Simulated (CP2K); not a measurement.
Input and output of a self-consistent single point for the (110) slab of CdS (cut from a parent of space group no. 216; 8 atoms in the cell) (CP2K).

Level of theory: PBE, GPW, DZVP-MOLOPT-SR-GTH basis, GTH-PBE potentials (GTH_POTENTIALS) in CP2K.

The change in words: vacuum of 6 angstrom (first run: 14 Å); SURFACE_DIPOLE_CORRECTION: default → T. Reference geometry:
```yaml
crystal:
  lattice:
    - [5.79090, 0.00000, 0.00000]
    - [0.00000, 4.09478, 0.00000]
    - [0.00000, 0.00000, 20.14209]
  atoms:
    - { symbol: Cd, position: [0.00000, 0.25000, 0.44918] }
    - { symbol: Cd, position: [0.50000, 0.75000, 0.34753] }
    - { symbol: Cd, position: [0.00000, 0.25000, 0.65247] }
    - { symbol: Cd, position: [0.50000, 0.75000, 0.55083] }
    - { symbol: S, position: [0.25000, 0.25000, 0.34753] }
    - { symbol: S, position: [0.75000, 0.75000, 0.44918] }
    - { symbol: S, position: [0.25000, 0.25000, 0.55083] }
    - { symbol: S, position: [0.75000, 0.75000, 0.65247] }
```

Reference input (self-consistent single point, DFT PBE, GPW, DZVP-MOLOPT-SR-GTH basis, GTH-PBE potentials (GTH_POTENTIALS)): CUTOFF = 500 Ry; REL_CUTOFF = 40 Ry; SMEAR/METHOD = FERMI_DIRAC; ELECTRONIC_TEMPERATURE = 232.09 K; KPOINTS/SCHEME = MONKHORST-PACK 2 3 1; GAMMA_CENTERED = T; XC_FUNCTIONAL = PBE; Cd/BASIS_SET = DZVP-MOLOPT-SR-GTH-q12; Cd/POTENTIAL = GTH-PBE-q12; S/BASIS_SET = DZVP-MOLOPT-SR-GTH-q6; S/POTENTIAL = GTH-PBE-q6; METHOD = GPW. This run's input differs from it in these lines:

```diff
@@ -11,2 +11,4 @@
     POTENTIAL_FILE_NAME GTH_POTENTIALS
+    SURFACE_DIPOLE_CORRECTION T
+    SURF_DIP_DIR Z
     &QS
@@ -65,3 +67,3 @@
       B 0.00000000 4.09478500 0.00000000
-      C 0.00000000 0.00000000 20.14209200
+      C 0.00000000 0.00000000 12.14208900
       PERIODIC XYZ
@@ -70,10 +72,10 @@
       SCALED
-      Cd       0.00000000     0.25000000     0.44917900
-      Cd       0.50000000     0.75000000     0.34753100
-      Cd       0.00000000     0.25000000     0.65246900
-      Cd       0.50000000     0.75000000     0.55082600
-      S        0.25000000     0.25000000     0.34753100
-      S        0.75000000     0.75000000     0.44917900
-      S        0.25000000     0.25000000     0.55082600
-      S        0.75000000     0.75000000     0.65246900
+      Cd       0.00000000     0.25000000     0.41569500
+      Cd       0.50000000     0.75000000     0.24707400
+      Cd       0.00000000     0.25000000     0.75292600
+      Cd       0.50000000     0.75000000     0.58431300
+      S        0.25000000     0.25000000     0.24707400
+      S        0.75000000     0.75000000     0.41569500
+      S        0.25000000     0.25000000     0.58431300
+      S        0.75000000     0.75000000     0.75292600
     &END COORD
```

Output (repeated stretches shortened):

```
 SCF WAVEFUNCTION OPTIMIZATION

  Step     Update method      Time    Convergence         Total energy    Change

 *******************************************************************************
 *   ___                                                                       *
 *  /   \                                                                      *
 * [ABORT]                                                                     *
 *  \___/       Dipole correction needs more vacuum space above the surface    *
 *    |                                                                        *
   [... lines left out ...]
 * / \                                                    surface_dipole.F:207 *
 *******************************************************************************

 ===== Routine Calling Stack =====

            9 calc_dipsurf_potential
            8 qs_ks_build_kohn_sham_matrix
            7 rebuild_ks_matrix
            6 qs_ks_update_qs_env
            5 scf_env_do_scf_inner_loop
            4 scf_env_do_scf
            3 qs_energies
            2 qs_forces
            1 CP2K
Abort(1) on node 0 (rank 0 in comm 0): application called MPI_Abort(MPI_COMM_WORLD, 1) - process 0
```

The program stopped with an error. 

The starting cell has typed, rounded lattice constants, without a prior relaxation at this level. The slab is cut from that crystal, and its faces are unrelaxed. Its lattice was rescaled by up to half a per cent. Values carry the incompleteness of an atom-centred basis.
